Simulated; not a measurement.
Consider a (001) superlattice of 17 double layers of MgS and 1 of ZnSe (both in the zinc blende type), in-plane lattice that of GaAs; the cell holds Mg17S17Zn1Se1; its two interfaces are unlike, and offsets are their mean (MgS held in this type, which need not be the stable form).

These are PBE (plane waves to 420 eV, PAW) values and carry that method's errors. Scalar-relativistic, without spin–orbit coupling; PBE gaps are too small against experiment. Its k-point mesh 6×6×1, Fermi–Dirac width 0.01 eV.

Q: Predict its period and gap.

A: 
- period: 50.71 Å
- in-plane lattice vector: 4.064 Å
- strain of bulk MgS held on this lattice, in plane and along the normal: +0.87 %, then -1.25 %
- PBE gap of the superlattice over the mesh and listed points off it: 2.64 eV
